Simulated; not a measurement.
The reference is TaN (space group P6/mmm, No. 191; a = 5.2017 Å, c = 2.9061 Å).

All numbers come from DFT with PBEsol, PAW potentials and a 420 eV plane-wave cutoff, no SOC.

One change was made to it. Results:

The shortest interatomic distance rises by 0.0448 Å to 2.134 Å; the c/a ratio grows by 0.0406, from 0.559 to 0.599.

Question: Which change produced these results?
(A) N → C
(B) Ta → W
(C) N → As

Answer: A, N → C. For comparison, the shortest interatomic distance in the other runs: Ta → W gives 2.055 Å; N → As gives 2.611 Å.

Whether these cells are dynamically stable was not tested. As relaxed here, TaC, WN and TaAs are hypothetical phases, not in the database extracts checked. All final runs are without spin polarisation. An odd electron count without spin: TaC and WN. TaAs changed shape or symmetry markedly on relaxing and may have left the parent's structure type. TaAs has a high density of states at the Fermi level and may be magnetic at this level. This is not the structure that TaN has at room temperature and ambient pressure.
